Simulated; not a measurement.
Consider FeS2 (space group Pnnm, No. 58; a = 4.431 Å, b = 5.401 Å, c = 3.379 Å; non-magnetic). Axes: x, y, z lie along a, b, c of the conventional cell.

The values are results of plane-wave PAW DFT at the r2SCAN level (unnamed code 500 eV), no SOC, not measurements.

Before the change:

- Band gap = 1.35 eV
- Shortest interatomic distance = 4.189 bohr

One thing is altered: tensor shear ε_xy = +0.28 % (engineering shear γ = 0.0056), atoms relaxed at fixed cell.

How does this affect the stress, energy relative to the base, band gap and shortest interatomic distance?

The stress (xx, yy, zz, yz, xz, xy; compression positive) is (0.01, 0.01, 0.00, 0.00, 0.00, -0.83) GPa; the energy hardly moves; the band gap remains 1.35 eV; the shortest interatomic distance drops by 0.0105 bohr to 4.178 bohr.

The cells carry an imposed strain or load. Whether these cells are dynamically stable was not tested. Seeded moments were not kept for the base. The final runs are not spin-polarised.
